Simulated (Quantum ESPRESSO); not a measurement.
# Worked example: self-consistent single point of CdPt (P4/mmm, 2 atoms in the cell) in Quantum ESPRESSO

Method of the run: LDA (PZ), GBRV 1.5 ultrasoft (LDA) pseudopotentials (plane waves; Quantum ESPRESSO 7.5).

This input was run:

```fortran
&control
 calculation = 'scf',
 prefix = 'CdPt',
 outdir = './work',
 pseudo_dir = './',
 tprnfor = .true.,
 tstress = .true.,
/
&system
 ibrav = 0,
 nat = 2,
 ntyp = 2,
 ecutwfc = 40,
 ecutrho = 320,
 occupations = 'smearing',
 smearing = 'fd',
 degauss = 0.0073499,
/
&electrons
 conv_thr = 1.0d-10,
/
ATOMIC_SPECIES
Cd   112.4140  cd_lda_v1.uspp.F.UPF
Pt   195.0840  pt_lda_v1.4.uspp.F.UPF
CELL_PARAMETERS bohr
   5.6247773689     0.0000000000     0.0000000000
   0.0000000000     5.6247773689     0.0000000000
   0.0000000000     0.0000000000     7.2461775016
ATOMIC_POSITIONS angstrom
Cd    0.0000000000    0.0000000000    0.0000000000
Pt    1.4882520000    1.4882520000    1.9172560000
K_POINTS automatic
7 7 6  0 0 0
```

Output (repeated stretches shortened):

```
     Message from routine setup:
     using ibrav=0 with symmetry is DISCOURAGED, use correct ibrav instead
     G-vector sticks info
     --------------------
     sticks:   dense  smooth     PW     G-vecs:    dense   smooth      PW
     Sum         797     405    129                22141     7889    1417

     bravais-lattice index     =            0
     lattice parameter (alat)  =       5.6248  a.u.
     unit-cell volume          =     229.2554 (a.u.)^3
     number of atoms/cell      =            2
     number of atomic types    =            2
     number of electrons       =        28.00
     number of Kohn-Sham states=           18
     kinetic-energy cutoff     =      40.0000  Ry
     charge density cutoff     =     320.0000  Ry
     scf convergence threshold =      1.0E-10
     mixing beta               =       0.7000
     number of iterations used =            8  plain     mixing
     Exchange-correlation=  SLA  PZ   NOGX NOGC
                           (   1   1   0   0   0   0   0)

     crystal axes: (cart. coord. in units of alat)
               a(1) = (   1.000000   0.000000   0.000000 )
               a(2) = (   0.000000   1.000000   0.000000 )
               a(3) = (   0.000000   0.000000   1.288260 )

     reciprocal axes: (cart. coord. in units 2 pi/alat)
               b(1) = (  1.000000  0.000000  0.000000 )
               b(2) = (  0.000000  1.000000  0.000000 )
               b(3) = (  0.000000  0.000000  0.776241 )

     ./cd_lda_v1.uspp.F.UPF
     Pseudo is Ultrasoft + core correction, Zval = 12.0
     Using radial grid of  889 points,  6 beta functions with:
     Q(r) pseudized with  6 coefficients,  rinner =    1.000   1.000   1.000
                                                       1.000   1.000

     ./pt_lda_v1.4.uspp.F.UPF
     Pseudo is Ultrasoft + core correction, Zval = 16.0
     Using radial grid of  985 points,  6 beta functions with:
     Q(r) pseudized with  8 coefficients,  rinner =    1.300   1.300   1.300
                                                       1.300   1.300

     atomic species   valence    mass     pseudopotential
     Cd               12.00   112.41400     Cd( 1.00)
     Pt               16.00   195.08400     Pt( 1.00)

     16 Sym. Ops., with inversion, found

   Cartesian axes

     site n.     atom                  positions (alat units)
         1        Cd     tau(   1) = (   0.0000000   0.0000000   0.0000000  )
         2        Pt     tau(   2) = (   0.5000000   0.5000000   0.6441302  )

     number of k points=    40  Fermi-Dirac smearing, width (Ry)=  0.0073
                       cart. coord. in units 2pi/alat
        k(    1) = (   0.0000000   0.0000000   0.0000000), wk =   0.0068027
        k(    2) = (   0.0000000   0.0000000   0.1293734), wk =   0.0136054
        k(    3) = (   0.0000000   0.0000000   0.2587469), wk =   0.0136054
   [... 37 lines left out ...]

     Dense  grid:    22141 G-vectors     FFT dimensions: (  36,  36,  45)

     Smooth grid:     7889 G-vectors     FFT dimensions: (  24,  24,  30)

     Initial potential from superposition of free atoms

     starting charge      27.0000, renormalised to      28.0000

     negative rho (up, down):  2.068E-01 0.000E+00

     Self-consistent Calculation

     iteration #  1     ecut=    40.00 Ry     beta= 0.70
     Davidson diagonalization with overlap
     ethr =  1.00E-02,  avg # of iterations =  2.2

     negative rho (up, down):  1.843E-01 0.000E+00

     total energy              =    -324.37498830 Ry
     estimated scf accuracy    <       1.86522021 Ry

     iteration #  2     ecut=    40.00 Ry     beta= 0.70
     Davidson diagonalization with overlap
     ethr =  6.66E-03,  avg # of iterations =  2.0

     negative rho (up, down):  1.918E-01 0.000E+00

     total energy              =    -324.88053036 Ry
     estimated scf accuracy    <       2.97187793 Ry

     iteration #  3     ecut=    40.00 Ry     beta= 0.70
     Davidson diagonalization with overlap
     ethr =  6.66E-03,  avg # of iterations =  2.0

     negative rho (up, down):  1.925E-01 0.000E+00

     total energy              =    -325.36211061 Ry
     estimated scf accuracy    <       0.03615557 Ry

   [... 6 blocks of this kind left out ...]

     iteration # 10     ecut=    40.00 Ry     beta= 0.70
     Davidson diagonalization with overlap
     ethr =  7.15E-13,  avg # of iterations = 11.2

     negative rho (up, down):  1.929E-01 0.000E+00

     total energy              =    -325.36975074 Ry
     estimated scf accuracy    <          5.6E-10 Ry

     iteration # 11     ecut=    40.00 Ry     beta= 0.70
     Davidson diagonalization with overlap
     ethr =  7.15E-13,  avg # of iterations =  2.0

     negative rho (up, down):  1.929E-01 0.000E+00

     End of self-consistent calculation

          k = 0.0000 0.0000 0.0000 (   995 PWs)   bands (ev):

   -35.4163 -35.3145 -35.3145   7.2039   7.4210   7.6729   8.5620   8.5620
     8.8872  12.8118  13.3867  15.4504  15.4504  15.9512  18.5024  24.1378
    25.2173  25.2173

          k = 0.0000 0.0000 0.1294 (   987 PWs)   bands (ev):

   -35.4175 -35.3145 -35.3145   7.4530   7.4872   7.8290   8.5847   8.5847
     8.8960  12.7424  13.1874  15.2453  15.2453  15.9276  16.9211  25.9250
    25.9250  26.3628

   [... 38 blocks of this kind left out ...]

     the Fermi energy is    16.7936 ev

!    total energy              =    -325.36975075 Ry
     estimated scf accuracy    <          2.8E-12 Ry
     smearing contrib. (-TS)   =      -0.00128947 Ry
     internal energy E=F+TS    =    -325.36846128 Ry

     The total energy is F=E-TS. E is the sum of the following terms:
     one-electron contribution =     -40.65253517 Ry
     hartree contribution      =      46.67161669 Ry
     xc contribution           =     -95.83472936 Ry
     ewald contribution        =    -235.55281344 Ry

     convergence has been achieved in  11 iterations

     negative rho (up, down):  1.929E-01 0.000E+00

     Forces acting on atoms (cartesian axes, Ry/au):

     atom    1 type  1   force =     0.00000000    0.00000000    0.00000000
     atom    2 type  2   force =     0.00000000    0.00000000    0.00000000

     Total force =     0.000000     Total SCF correction =     0.000000

     negative rho (up, down):  1.929E-01 0.000E+00
          total   stress  (Ry/bohr**3)                   (kbar)     P=      -81.02
  -0.00054773   0.00000000   0.00000000          -80.57        0.00        0.00
   0.00000000  -0.00054773   0.00000000            0.00      -80.57        0.00
   0.00000000   0.00000000  -0.00055673            0.00        0.00      -81.90

   JOB DONE.
```

The run converged in 11 iterations.

The starting cell comes from a database of computed structures (which also holds hypothetical and non-ambient phases and stackings), without a prior relaxation at this level. Its lattice was rescaled by up to half a per cent. Spin polarisation is off. With a pressure of about -8 GPa the cell is away from its equilibrium volume at this level.
